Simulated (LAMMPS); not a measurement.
Consider a symmetric tilt boundary about [001] in Ni (fcc), boundary plane (920) of one grain on (9-20) of the other (0 K).

Computed with classical force field (static), pair style eam/alloy, file CuNi.eam.alloy; code LAMMPS.

```yaml
boundary energy (lowest found): 1.23 J/m²
excess_volume: 0.29 Å
"Σ": 85
rotation_about_the_axis: 25.06 °
disorientation (full cubic symmetry): 25.06 °
largest_excess_energy_of_an_atom: 0.38 eV
lattice constant at 0 K: 3.520 Å
cost: roughly 14 core-minutes
```

Potential: file CuNi.eam.alloy of the LAMMPS distribution; its header cites Onat and Durukanoglu, J Phys Cond Matt, 26, 035404 (2014).
